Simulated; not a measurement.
**Monolayer InSe under -2 % biaxial strain**

Computed with PBE (plane waves to 420 eV, PAW).

Set-up: 4 atoms; mesh 9x9x1; 0.025 eV smearing; dipole correction on; all atoms relaxed; held to the start's symmetry, so lower structures may exist; no spin, no spin-orbit, no U.

- gap of the slab on its k-mesh: 1.73 eV
- highest filled level below the top vacuum level: 6.04 eV
- energy released by relaxation: 0.013 eV
- cost: around 40 core-seconds (rough)
